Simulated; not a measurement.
We consider WO3 (Pm-3m, No. 221, 4 atoms in the cell; start mp-19390; a measured phase of this formula has another space group), described by r²SCAN+rVV10 (PAW).

Numerical settings: plane-wave cutoff 560 eV, 10×10×10 k mesh, Fermi–Dirac smearing 0.01 eV, no spin polarisation, scalar-relativistic PAW data made under PBE.

Cell (relaxed at this level):

```cif
data_O3W
_chemical_formula_sum 'W1 O3'
_space_group_name_H-M_alt 'P 1'
_space_group_IT_number 1
_cell_length_a 3.79131
_cell_length_b 3.79131
_cell_length_c 3.79131
_cell_angle_alpha 90.000
_cell_angle_beta 90.000
_cell_angle_gamma 90.000
loop_
_space_group_symop_operation_xyz
  'x, y, z'
loop_
_atom_site_label
_atom_site_type_symbol
_atom_site_fract_x
_atom_site_fract_y
_atom_site_fract_z
_atom_site_occupancy
W1 W 0.00000 0.00000 0.00000 1
O1 O 0.00000 0.00000 0.50000 1
O2 O 0.50000 0.00000 0.00000 1
O3 O 0.00000 0.50000 0.00000 1
```

Task: Estimate the band gap that the calculation returns.

Result: 
band gap: 0.95 eV (on the SCF k mesh)

Note: the relaxation could not lower the start's symmetry, so the cell can be a saddle point above a distorted one.

Spin–orbit coupling is not included.

The computed numbers hold no vibrational or temperature effects.

The result took roughly 21 core-seconds.

A start named mp-… is a Materials Project structure, which need not be a measured phase.

The program is a code for electronic structure.
